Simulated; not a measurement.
HfC: response to strain

Start from HfC in the rock salt structure (space group Fm-3m, No. 225; relaxed with 0.1 eV smearing).

```
HfC
1.0
    0.00000     2.32565     2.32565
    2.32565     0.00000     2.32565
    2.32565     2.32565     0.00000
Hf C
1 1
Direct
  0.00000   0.00000   0.00000
  0.50000   0.50000   0.50000
```

Cartesian axes are those of the cell as printed.

Strains are applied to the cell and any free atomic positions relax; under biaxial strain the out-of-plane vector relaxes too.

Level of theory: DFT with PBE, PAW potentials and a 420 eV plane-wave cutoff, no spin-orbit coupling.

Notes on the quantities. pressure: mean of the normal stresses, compression positive; energy relative to the base: free energy F.

```csv
variant,pressure,ratio −ε⊥/ε∥,energy relative to the base
base,0.0 GPa,–,0 meV/atom
"biaxial strain −2.50 %, plane normal [001], relaxed out of plane",10.8 GPa,0.43,+30 meV/atom
"biaxial strain −1.50 %, plane normal [001], relaxed out of plane",6.1 GPa,0.42,+10 meV/atom
"biaxial strain −0.50 %, plane normal [001], relaxed out of plane",1.9 GPa,–,+1.1 meV/atom
"biaxial strain +0.50 %, plane normal [001], relaxed out of plane",-1.8 GPa,–,+1.1 meV/atom
"biaxial strain +1.00 %, plane normal [001], relaxed out of plane",-3.5 GPa,0.40,+4.2 meV/atom
"biaxial strain +1.50 %, plane normal [001], relaxed out of plane",-5.1 GPa,0.40,+9.4 meV/atom
"biaxial strain +2.00 %, plane normal [001], relaxed out of plane",-6.6 GPa,0.39,+16 meV/atom
"biaxial strain +2.50 %, plane normal [001], relaxed out of plane",-8.1 GPa,0.39,+25 meV/atom
"biaxial strain +3.00 %, plane normal [001], relaxed out of plane",-9.4 GPa,0.39,+36 meV/atom
```

Whether these cells are dynamically stable was not tested. The final runs are not spin-polarised.
